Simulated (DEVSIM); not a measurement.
System: Pd/ZrO2/SiO2/n-Si capacitor, at 300 K.

| layer (left to right) | material | thickness (nm) | Nd (cm⁻³) |
|---|---|---|---|
| 1 | ZrO2 | 3.00 | - |
| 2 | SiO2 | 0.540 | - |
| 3 | Si | 12000 | 2.3e15 |

Metal gate on the left, work function 5.2 eV. Fixed charge at the semiconductor interface 0 cm⁻² (in units of +e); no interface traps.

The device is made up for the run: typed textbook-type constants, with dimensions and the other settings drawn at random. Values at 300 K.

```tsv
parameter	ZrO2	SiO2	Si
gap (eV)	5.7	9	1.124
affinity (eV)	2.6	0.9	4.05
permittivity	25	3.9	11.7
Nc (cm⁻³)	-	-	2.86e19
Nv (cm⁻³)	-	-	3.1e19
```

Simulated with DEVSIM: 1D Poisson equation in equilibrium, Boltzmann statistics, complete ionisation; no quantum confinement or tunnelling. Metal contacts follow the ideal Schottky-Mott rule: no Fermi-level pinning, no interface dipoles.

The interface trap density was swept, all else fixed.

```csv
interface trap density (cm^-2 eV^-1),flat-band voltage (V),minimum of the low-frequency capacitance (μF/cm²)
0,0.91,0.0201
1e10,0.91,0.0216
1e11,0.91,0.0358
3e11,0.91,0.0669
1e12,0.93,0.171
2e12,0.96,0.310
```

From the first row to the last the flat-band voltage goes from 0.91 to 0.96. From the first row to the last the minimum of the low-frequency capacitance goes from 0.0201 to 0.310.
